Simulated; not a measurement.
A periodic model of liquid or glassy (it is in mid-quench) silicon carbide (Si24C40): The frame is taken from the quench, at a set temperature of 1575 K (mean kinetic temperature of the ramp that ends there 1711 K), run with the CHGNet potential and a short-range wall. The volume is set by the preparation, not predicted. It is a model cell: composition and starting density were chosen by hand, and all elements were melted together. Levels lie close to the Fermi energy in this frame, and no moments were tried. The stretch lasted under a few ps.

```
CELL_PARAMETERS angstrom
      8.96346     0.00000     0.00000
      0.00000     8.96346     0.00000
      0.00000     0.00000     8.96346
ATOMIC_POSITIONS crystal
  Si 0.04211 0.36542 0.53637
  Si 0.38533 0.66453 0.23638
  Si 0.30214 0.11659 0.47084
  Si 0.03952 0.31097 0.20833
  Si 0.05446 0.88641 0.34858
  Si 0.85712 0.55517 0.99955
  Si 0.80135 0.23196 0.40908
  Si 0.08232 0.73718 0.06054
  Si 0.73152 0.85052 0.45088
  Si 0.76190 0.05965 0.73565
  Si 0.15091 0.35175 0.91943
  Si 0.78704 0.43760 0.71749
  Si 0.80995 0.17080 0.06909
  Si 0.50364 0.36279 0.21502
  Si 0.12105 0.85970 0.84164
  Si 0.32472 0.71991 0.89824
  Si 0.46845 0.13522 0.01637
  Si 0.66241 0.54150 0.46303
  Si 0.95931 0.58638 0.41389
  Si 0.50431 0.48632 0.91331
  Si 0.33499 0.54604 0.62978
  Si 0.68501 0.85204 0.04424
  Si 0.57505 0.11008 0.38754
  Si 0.02134 0.68637 0.65063
  C  0.41913 0.31461 0.45073
  C  0.42737 0.98578 0.74594
  C  0.18323 0.62298 0.19462
  C  0.46116 0.80688 0.79216
  C  0.08392 0.53077 0.24865
  C  0.54508 0.55494 0.15751
  C  0.95240 0.89115 0.14640
  C  0.77262 0.61020 0.30042
  C  0.18347 0.13539 0.84818
  C  0.90266 0.36001 0.07004
  C  0.04876 0.06312 0.82246
  C  0.83049 0.42685 0.50841
  C  0.44245 0.96151 0.28247
  C  0.95523 0.30168 0.71977
  C  0.37215 0.96959 0.60367
  C  0.44290 0.83559 0.38754
  C  0.64798 0.34340 0.81367
  C  0.67975 0.23229 0.22153
  C  0.31596 0.50122 0.85685
  C  0.62843 0.19610 0.87948
  C  0.72334 0.72073 0.73836
  C  0.32587 0.28013 0.13811
  C  0.95012 0.14882 0.74641
  C  0.34991 0.10012 0.85862
  C  0.37184 0.82641 0.07726
  C  0.63040 0.71118 0.59106
  C  0.00922 0.19800 0.39115
  C  0.18398 0.24018 0.09909
  C  0.85944 0.63627 0.78354
  C  0.92435 0.80036 0.48912
  C  0.49244 0.92231 0.11656
  C  0.46804 0.71244 0.64264
  C  0.40297 0.82367 0.53209
  C  0.46845 0.45769 0.50083
  C  0.14214 0.56008 0.54253
  C  0.11624 0.08803 0.39739
  C  0.70319 0.04799 0.53110
  C  0.70108 0.64581 0.15886
  C  0.84046 0.97710 0.08953
  C  0.65619 0.83684 0.83833
```

Calculation: PBE, scalar-relativistic without spin-orbit coupling (plane waves to 420 eV, PAW). Sampling: one k-point at (1/4, 1/4, 1/4); Fermi-Dirac width 0.1 eV; no spin polarisation. One k-point is coarse where levels lie close to the Fermi energy, as here: forces can move by some tenths of an eV/Å on a denser mesh.

Task: What static pressure (without the ions' kinetic part) does the frame have on this sampling and cutoff?

Result: -2.70 GPa

Task: List the forces that the calculation returns.

Result: 
```json
[
 {"atom": "Si1", "Fx": "0.17", "Fy": "-1.25", "Fz": "1.69"},
 {"atom": "Si2", "Fx": "-0.03", "Fy": "3.14", "Fz": "-0.91"},
 {"atom": "Si3", "Fx": "0.19", "Fy": "1.43", "Fz": "-0.62"},
 {"atom": "Si4", "Fx": "-0.34", "Fy": "2.53", "Fz": "0.88"},
 {"atom": "Si5", "Fx": "0.24", "Fy": "1.41", "Fz": "-1.03"},
 {"atom": "Si6", "Fx": "0.49", "Fy": "0.34", "Fz": "0.79"},
 {"atom": "Si7", "Fx": "1.15", "Fy": "-0.16", "Fz": "0.22"},
 {"atom": "Si8", "Fx": "-2.99", "Fy": "0.64", "Fz": "0.66"},
 {"atom": "Si9", "Fx": "-0.91", "Fy": "-0.37", "Fz": "0.73"},
 {"atom": "Si10", "Fx": "-3.38", "Fy": "-0.33", "Fz": "0.62"},
 {"atom": "Si11", "Fx": "-0.68", "Fy": "-0.87", "Fz": "-1.45"},
 {"atom": "Si12", "Fx": "3.37", "Fy": "-0.41", "Fz": "0.09"},
 {"atom": "Si13", "Fx": "-2.10", "Fy": "2.82", "Fz": "-0.89"},
 {"atom": "Si14", "Fx": "-0.06", "Fy": "-1.54", "Fz": "0.62"},
 {"atom": "Si15", "Fx": "-1.27", "Fy": "0.08", "Fz": "-1.57"},
 {"atom": "Si16", "Fx": "-0.75", "Fy": "-0.08", "Fz": "2.56"},
 {"atom": "Si17", "Fx": "0.51", "Fy": "0.06", "Fz": "-0.45"},
 {"atom": "Si18", "Fx": "-1.11", "Fy": "0.78", "Fz": "-0.17"},
 {"atom": "Si19", "Fx": "-1.28", "Fy": "1.76", "Fz": "-3.86"},
 {"atom": "Si20", "Fx": "2.64", "Fy": "-0.90", "Fz": "1.36"},
 {"atom": "Si21", "Fx": "0.36", "Fy": "0.06", "Fz": "0.68"},
 {"atom": "Si22", "Fx": "-0.64", "Fy": "-1.10", "Fz": "0.64"},
 {"atom": "Si23", "Fx": "-2.46", "Fy": "0.08", "Fz": "-1.70"},
 {"atom": "Si24", "Fx": "-0.23", "Fy": "2.83", "Fz": "1.91"},
 {"atom": "C25", "Fx": "1.28", "Fy": "-2.18", "Fz": "-1.73"},
 {"atom": "C26", "Fx": "-3.76", "Fy": "-1.33", "Fz": "1.69"},
 {"atom": "C27", "Fx": "2.45", "Fy": "1.33", "Fz": "0.41"},
 {"atom": "C28", "Fx": "5.20", "Fy": "3.60", "Fz": "-2.81"},
 {"atom": "C29", "Fx": "-2.59", "Fy": "-3.40", "Fz": "1.85"},
 {"atom": "C30", "Fx": "0.22", "Fy": "0.30", "Fz": "-2.02"},
 {"atom": "C31", "Fx": "2.57", "Fy": "-1.25", "Fz": "1.47"},
 {"atom": "C32", "Fx": "-1.19", "Fy": "1.92", "Fz": "-0.64"},
 {"atom": "C33", "Fx": "5.11", "Fy": "1.63", "Fz": "1.35"},
 {"atom": "C34", "Fx": "-0.07", "Fy": "-0.08", "Fz": "-1.83"},
 {"atom": "C35", "Fx": "3.37", "Fy": "-1.75", "Fz": "-0.73"},
 {"atom": "C36", "Fx": "-0.63", "Fy": "-0.40", "Fz": "-0.67"},
 {"atom": "C37", "Fx": "2.71", "Fy": "0.36", "Fz": "2.37"},
 {"atom": "C38", "Fx": "1.80", "Fy": "0.54", "Fz": "0.82"},
 {"atom": "C39", "Fx": "0.40", "Fy": "-0.02", "Fz": "-0.89"},
 {"atom": "C40", "Fx": "-0.82", "Fy": "-1.95", "Fz": "-4.84"},
 {"atom": "C41", "Fx": "-3.11", "Fy": "-0.09", "Fz": "2.92"},
 {"atom": "C42", "Fx": "-1.55", "Fy": "-0.61", "Fz": "2.86"},
 {"atom": "C43", "Fx": "-2.28", "Fy": "0.54", "Fz": "-1.54"},
 {"atom": "C44", "Fx": "2.75", "Fy": "0.31", "Fz": "-0.44"},
 {"atom": "C45", "Fx": "-0.79", "Fy": "1.01", "Fz": "0.90"},
 {"atom": "C46", "Fx": "2.58", "Fy": "-0.95", "Fz": "-0.54"},
 {"atom": "C47", "Fx": "-3.00", "Fy": "-0.95", "Fz": "0.39"},
 {"atom": "C48", "Fx": "-3.41", "Fy": "-1.82", "Fz": "-2.21"},
 {"atom": "C49", "Fx": "-0.07", "Fy": "-2.80", "Fz": "0.98"},
 {"atom": "C50", "Fx": "2.11", "Fy": "-2.04", "Fz": "1.85"},
 {"atom": "C51", "Fx": "-1.25", "Fy": "3.40", "Fz": "-0.39"},
 {"atom": "C52", "Fx": "3.10", "Fy": "1.01", "Fz": "0.18"},
 {"atom": "C53", "Fx": "-2.24", "Fy": "-1.71", "Fz": "-0.72"},
 {"atom": "C54", "Fx": "2.52", "Fy": "-2.21", "Fz": "0.58"},
 {"atom": "C55", "Fx": "-1.76", "Fy": "2.45", "Fz": "0.67"},
 {"atom": "C56", "Fx": "-0.37", "Fy": "3.72", "Fz": "-0.45"},
 {"atom": "C57", "Fx": "-0.60", "Fy": "2.99", "Fz": "1.69"},
 {"atom": "C58", "Fx": "-0.50", "Fy": "-2.60", "Fz": "-0.57"},
 {"atom": "C59", "Fx": "-0.57", "Fy": "-1.19", "Fz": "1.17"},
 {"atom": "C60", "Fx": "1.36", "Fy": "-3.20", "Fz": "1.07"},
 {"atom": "C61", "Fx": "0.99", "Fy": "1.44", "Fz": "-0.48"},
 {"atom": "C62", "Fx": "-0.29", "Fy": "-1.51", "Fz": "-1.33"},
 {"atom": "C63", "Fx": "0.38", "Fy": "-1.33", "Fz": "0.29"},
 {"atom": "C64", "Fx": "-0.96", "Fy": "-2.15", "Fz": "-1.50"}
]
```
(forces in eV/Å)
